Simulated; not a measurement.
Base system: Mg₂Ge in the anti-fluorite structure (space group Fm-3m, No. 225; a = 6.367 Å). Axes: x, y, z lie along the cube axes.

Calculations: r2SCAN, no spin-orbit coupling.

Before the change:

```
Item                                Result
---------------------  -------------------
Band gap                           0.44 eV
Valence-band top at Γ  0.00, 0.00, 0.00 eV
```

Perturbation: uniaxial stress, 1 GPa tension along z; all other stress components relax to zero.

Predict the new band gap.

The band gap shrinks by 0.03 eV, from 0.44 eV to 0.41 eV.

What does the calculation give for the valence-band top at Γ after the change?

The valence-band top at Γ (three highest levels, from the VBM) becomes 0.00, 0.00, -0.05 eV (base: 0.00, 0.00, 0.00 eV).

Predict the new energy relative to the base.

The energy goes up by 0.6 meV/atom.

Load acts through the strain it causes; cell and atoms are relaxed under it. Stability under load was not tested beyond the relaxation.
